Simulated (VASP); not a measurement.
**CsPbBr3: band gap against strain**

CsPbBr3 (cubic perovskite, Pm-3m, 40.517 Å³/atom and stress up to 0.01 GPa in the relaxed cell, cube axes along x, y and z) under an equal strain ε along x and y, with z held. PBEsol in VASP (plane waves, PAW), 480 eV, 6×6×6 Γ-centred mesh, Gaussian smearing 0.05 eV; ions are relaxed, or left where forces stay under 0.02 eV/Å, within the symmetry of each cell. Gaps are the smallest on the run's k-mesh, which can miss an edge that lies off it, without spin-orbit coupling; in all rows the valence edge lies at about 0.9 Å⁻¹ from Γ and the conduction edge at about 0.9 Å⁻¹ from Γ.

Here s stands for strain and Eg for gap.

```csv
strain (%),gap (eV)
0.00,1.43
0.50,1.46
1.00,1.49
1.50,1.52
3.00,?
```

Problem. Using a straight line, estimate the missing Eg at s = 3.00 from the other rows, showing the fit.

Solution. Means: s 0.75000, Eg 1.475. About the means, the sum of products is 0.075000 and the sum of squares of s is 1.2500; the slope is their ratio. Least squares gives Eg = 1.430 + 0.0600·s. Residuals (row less fit): 0.000, 0.000, 0.000, 0.000; standard error 0.000 (degrees of freedom: 2). Over these rows the gap moves by about 6 eV per unit strain; the rounding of the gaps to 0.01 eV, not the scatter, limits how well this slope is known. At the withheld row, Eg = 1.430 + 0.0600 × 3.0 = 1.610 eV. The calculation gives 1.59 eV, 0.020 eV below the prediction (12.5 % of the range of Eg in the table). The row lies outside the fitted rows, so this is an extrapolation. The scatter of the fitted rows lies at the last printed digit.

With Pb, Bi, Tl or Hg spin-orbit coupling changes such a gap by tenths of an eV to over 1 eV. The primitive cell can neither tilt nor turn polar against its symmetry, as such crystals can under strain. CsPbBr3 is here the ideal cubic form; the compound distorts at low or room temperature. Spin-orbit coupling is left out, which can shift this property for CsPbBr3. Rows are the converged runs of the series near zero and its far end, less any whose ions stayed unrelaxed beside relaxed ones; series whose fitted rows scatter by over a few per cent of the range, as at a crossing or softening among them, aren't shown in this form. Most that stay on the fit to the last digits aren't either.
